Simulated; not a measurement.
Mg_B+V_N in zinc-blende BN: one set of geometries, relaxed with PBE, evaluated (PAW, plane waves to 420 eV, 500 eV under r2SCAN) with PBE, r2SCAN.

Cell and caveats: 64-site cell; 2×2×2 shifted k-points; start: the B site; N 1.57 Å away; charged states image-corrected; energies good to tenths of an eV; relaxed from one start, so a lower configuration may exist; flagged in the runs: a strain field that reaches the edge of the cell.

```json
[
 {"quantity": "host gap (eV)", "PBE": "4.46", "r2SCAN": "(withheld)"},
 {"quantity": "ε(+1/0) above the VBM (eV)", "PBE": "0.41", "r2SCAN": "(withheld)"},
 {"quantity": "largest moment on one atom at charge +1 (μB)", "PBE": "0.04", "r2SCAN": "(withheld)"},
 {"quantity": "neutral formation energy against alpha boron, hcp Mg, N2 molecule in a box (eV)", "PBE": "7.59", "r2SCAN": "(withheld)"}
]
```

Q: Given the lower rungs, what does r2SCAN give?

A: 
- host gap (eV), r2SCAN: 4.99
- ε(+1/0) above the VBM (eV), r2SCAN: 0.69
- largest moment on one atom at charge +1 (μB), r2SCAN: 0.04
- neutral formation energy against alpha boron, hcp Mg, N2 molecule in a box (eV), r2SCAN: 7.81

The program is an electronic-structure code.
